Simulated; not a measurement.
Be5Sc has the hexagonal space group P6/mmm (No. 191), Pearson symbol hP6. Lattice parameters: a = 4.491 Å, b = 4.491 Å, c = 3.510 Å, α = 90.00°, β = 90.00°, γ = 120.00°. Sc on 1a has 6 Be at 2.593 Å and 12 Be at 2.850 Å and 2 Sc at 3.510 Å. Be1 on 2c has 6 Be at 2.182 Å and 3 Sc at 2.593 Å. Be2 on 3g is surrounded by 8 Be at 2.182–2.246 Å and 4 Sc at 2.850 Å. (Neighbours: up to the widest gap in distance over summed covalent radii, below 1.35, at either atom.)

Be₅Sc (P6/mmm), PBEsol, DFPT electron-phonon coupling, linearised Boltzmann equation (plane waves, PAW, scalar-relativistic): the phonon-limited resistivity at 300 K is 12.6 μΩ·cm (x, the basal plane), 12.6 μΩ·cm (y, the basal plane), 9.77 μΩ·cm (z, c). Third figures are kept for the arithmetic.

### Question
How anisotropic is it, and between which bounds lies a dense polycrystal with random grains and no boundary scattering?

### Answer
Largest over smallest: 1.29. Upper bound, grains in series: (12.6 + 12.6 + 9.77)/3 = 11.7 μΩ·cm. Lower bound, grains side by side: 3/Σ(1/ρ) = 11.5 μΩ·cm. The best single-crystal direction lies 15 % under the lower bound.

### Question
The current-weighted mean free path is 10.8 nm along x and 12.8 nm along z. How does ρ₀ℓ differ between these directions?

### Answer
x: 12.6 × 10.8 = 13.6×10⁻¹⁶ Ω·m²; z: 9.77 × 12.8 = 12.5×10⁻¹⁶ Ω·m², a ratio of 1.09. That is no more than the mean free path alone can move when the electron mesh is halved, so a difference between the directions isn't resolved here. The size effect in a wire also hangs on the velocities towards its walls, so the isotropic formulas don't carry over to this crystal.

A metal at this level (no band gap). Only scattering by harmonic phonons is included (no impurities, grain boundaries, electron-electron scattering or thermal expansion). Spin-orbit coupling is left out. Halving the electron mesh (24x24x24) moves the resistivity by up to 7 % at 300 K, the mean free path by up to 9 %. Smearing 0.20 eV; phonons on a 4x4x4 q mesh, which this run doesn't test.

Computed structure with no diffraction record at hand here (it may be known, metastable or hypothetical): Be5Sc (P6/mmm).
